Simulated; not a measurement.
Response to strain in CdTe

The parent structure is CdTe in the zinc blende structure (space group F-43m, No. 216; a = 6.618 Å). Axes: x, y, z lie along the cube axes.

Strains are applied to the cell and any free atomic positions relax.

Computed with PBE, PAW, 420 eV (without spin-orbit coupling).

Candidates:
(a) tensor shear ε_xy = +2.00 %
(b) tensor shear ε_xy = +0.57 %
(c) tensor shear ε_xy = +1.14 %
(d) tensor shear ε_xy = +1.43 %
(e) tensor shear ε_xy = +1.71 %

Notes on the quantities. energy relative to the base: free energy F.

### Question
Order them by energy relative to the base, highest first.

### Answer
(a) tensor shear ε_xy = +2.00 % (+3.4 meV/atom), (e) tensor shear ε_xy = +1.71 % (+2.5 meV/atom), (d) tensor shear ε_xy = +1.43 % (+1.7 meV/atom), (c) tensor shear ε_xy = +1.14 % (+1.1 meV/atom), (b) tensor shear ε_xy = +0.57 % (+0.3 meV/atom)

No phonon test of stability was made.
